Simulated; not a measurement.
**Bare wurtzite CdS nanowire along [0001], 12 atoms a period**

Levels: PBE (plane waves to 420 eV, PAW); the program with PBE with spin-orbit coupling; r2SCAN (plane waves to 500 eV, PAW). Unmarked values and the geometry are of the first. Mesh 1×1×6. No spin polarisation, so a magnetic state wasn't tested. It repeats along c; a and b span vacuum. An idealised model, cut from the bulk lattice. Symmetry and one short period hold its shape; lower forms weren't sought. Buckling under compression is shut out by symmetry and the short period.

```
Property                                                                 Result
---------------------------------------------------------  --------------------
period along the axis (12 atoms)                                        6.666 Å
largest distance between nuclei across the axis                          5.17 Å
energy over the bulk wurtzite CdS                                 +270 meV/atom
PBE gap                                                    2.31 eV, direct at Γ
electron mass along the axis (PBE)                                      0.33 mₑ
hole mass along the axis (PBE)                                          0.44 mₑ
valence and conduction edges under the vacuum level (PBE)      6.07 and 3.76 eV
PBE+SOC gap at this geometry                                            2.31 eV
r2SCAN gap at this geometry                                             2.70 eV
axial stiffness dF/dε                                                     18 nN
```

```yaml
crystal:
  lattice:
    - [15.50000, 0.00000, 0.00000]
    - [0.00000, 16.00000, 0.00000]
    - [0.00000, 0.00000, 6.66631]
  atoms:
    - { symbol: Cd, position: [0.38964, 0.43827, 0.00655] }
    - { symbol: S, position: [0.35556, 0.41921, 0.36945] }
    - { symbol: Cd, position: [0.38964, 0.56173, 0.50655] }
    - { symbol: S, position: [0.35556, 0.58079, 0.86945] }
    - { symbol: Cd, position: [0.50000, 0.37654, 0.50655] }
    - { symbol: S, position: [0.50000, 0.33842, 0.86945] }
    - { symbol: Cd, position: [0.50000, 0.62346, 0.00655] }
    - { symbol: S, position: [0.50000, 0.66158, 0.36945] }
    - { symbol: Cd, position: [0.61036, 0.43827, 0.00655] }
    - { symbol: S, position: [0.64444, 0.41921, 0.36945] }
    - { symbol: Cd, position: [0.61036, 0.56173, 0.50655] }
    - { symbol: S, position: [0.64444, 0.58079, 0.86945] }
```
